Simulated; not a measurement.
A structure of ZnGe(P,As)2 alloy cell Zn2AsGe2P3 (chalcopyrite start) off equilibrium:

```yaml
crystal:
  lattice:
    - [5.57076, -0.00003, -0.00021]
    - [-0.00003, 5.57234, 0.00032]
    - [-0.00041, 0.00063, 10.97729]
  atoms:
    - { symbol: Zn, position: [0.00713, 0.99363, 0.00639] }
    - { symbol: Zn, position: [0.50762, 0.50634, 0.49366] }
    - { symbol: Zn, position: [0.00022, 0.49948, 0.25001] }
    - { symbol: Zn, position: [0.50032, 0.98442, 0.74983] }
    - { symbol: Ge, position: [0.99216, 0.99276, 0.49310] }
    - { symbol: Ge, position: [0.49150, 0.50720, 0.00697] }
    - { symbol: Ge, position: [0.49994, 0.00167, 0.24998] }
    - { symbol: Ge, position: [0.00044, 0.51595, 0.75004] }
    - { symbol: As, position: [0.25137, 0.24970, 0.62125] }
    - { symbol: P, position: [0.74570, 0.75041, 0.12889] }
    - { symbol: As, position: [0.74889, 0.24991, 0.87879] }
    - { symbol: P, position: [0.25058, 0.75288, 0.37124] }
    - { symbol: P, position: [0.25200, 0.24960, 0.12863] }
    - { symbol: P, position: [0.75202, 0.75017, 0.62107] }
    - { symbol: P, position: [0.74982, 0.24655, 0.37126] }
    - { symbol: P, position: [0.25029, 0.74934, 0.87887] }
```

Calculation: PBE (plane waves to 420 eV, PAW). Scalar-relativistic, without spin–orbit coupling. Its k-point mesh 4×4×2, Fermi–Dirac width 0.01 eV.

**Question.** What forces act on the atoms (eV/Å, in the order given), and what is the pressure?

**Answer.** 
| atom | Fx | Fy | Fz |
|---|---|---|---|
| Zn1 | 0.022 | 0.046 | 0.026 |
| Zn2 | -0.003 | -0.041 | -0.038 |
| Zn3 | 0.006 | -0.069 | 0.001 |
| Zn4 | -0.033 | 0.062 | 0.001 |
| Ge5 | 0.121 | 0.267 | 0.131 |
| Ge6 | 0.128 | -0.254 | -0.137 |
| Ge7 | -0.012 | 0.111 | 0.004 |
| Ge8 | -0.029 | -0.404 | 0.010 |
| As9 | -0.090 | 0.002 | 0.094 |
| P10 | -0.118 | 0.018 | -0.090 |
| As11 | 0.016 | 0.224 | -0.107 |
| P12 | -0.019 | 0.009 | 0.071 |
| P13 | -0.002 | 0.035 | -0.062 |
| P14 | 0.048 | 0.011 | 0.082 |
| P15 | -0.007 | -0.116 | 0.082 |
| P16 | -0.027 | 0.099 | -0.068 |

Pressure: -0.36 GPa.
